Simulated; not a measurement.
Take C in the diamond structure (space group Fd-3m, No. 227; a = 3.572 Å) as the base.

All numbers come from PBE, no spin-orbit coupling, earlier PAW set.

One change was made to it. Results:

```
quantity            base    after
---------------  -------  -------
band gap         4.13 eV     zero
volume per atom  5.70 Å³  3.41 Å³
```

### Question
What was done to the base?
A. C → H
B. C → Sn
C. C → Ge

### Answer
A, C → H. For comparison, the volume per atom in the other runs: C → Sn gives 36.85 Å³; C → Ge gives 23.92 Å³.

Whether these cells are dynamically stable was not tested. As relaxed here, H is a hypothetical phase, not in the database extracts checked. A zero or small gap of Ge can be the functional's error rather than a property of the material.
